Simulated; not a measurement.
## KCl: pressure series

Consider KCl in the rock salt structure (space group Fm-3m, No. 225; a = 6.3812 Å).

Cell and atoms are relaxed at each pressure.

Calculations: PBE, without spin-orbit coupling.

```
change            lattice parameter a  width of the top valence band
----------------  -------------------  -----------------------------
base                          6.381 Å                        0.45 eV
pressure −2 GPa               6.809 Å                        0.31 eV
pressure −1 GPa               6.538 Å                        0.39 eV
pressure 0.3 GPa              6.344 Å                        0.46 eV
pressure 0.7 GPa              6.298 Å                        0.47 eV
pressure 1.5 GPa              6.220 Å                        0.49 eV
pressure 3 GPa                6.104 Å                        0.52 eV
pressure 5 GPa             (withheld)                     (withheld)
pressure 7.5 GPa              5.869 Å                        0.57 eV
pressure 10 GPa               5.777 Å                        0.61 eV
```

Question: What belongs in the blanks?

Answer: 
- pressure 5 GPa, lattice parameter a: 5.984 Å
- pressure 5 GPa, width of the top valence band: 0.55 eV

The levels and masses belong to the bands next to the band gap. Load acts through the strain it causes; cell and atoms are relaxed under it. Stability against distortions was not tested. No other phases were tried under pressure.
